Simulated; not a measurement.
# SnSe (Cmcm, No. 63, 4 atoms in the cell; start mp-2168; a measured phase of this formula has another space group)

All values below come from r²SCAN0 (plane waves, PAW).

Settings: plane-wave cutoff 520 eV, 6×6×6 k mesh, Fermi–Dirac smearing 0.01 eV, scalar-relativistic PAW data made under PBE.

Cell (relaxed with PBEsol):

```xyz
4
Lattice="2.1072 -5.7635 0.0000 2.1072 5.7635 0.0000 0.0000 0.0000 4.2009" Properties=species:S:1:pos:R:3 pbc="T T T"
Sn     2.1072     4.3482     1.0502
Sn     2.1072    -4.3482     3.1507
Se     2.1072     1.6283     1.0502
Se     2.1072    -1.6283     3.1507
```

| Property | Result |
|---|---|
| band gap | 1.05 eV |
| smallest direct gap on the k points sampled | 1.30 eV |
| direct gap at Γ | 5.75 eV |

Note: cell and atoms aren't relaxed at this level (largest force component 0.35 eV/Å, pressure 1.3 GPa).

Spin–orbit coupling is not included.

A start named mp-… is a Materials Project structure, which need not be a measured phase.
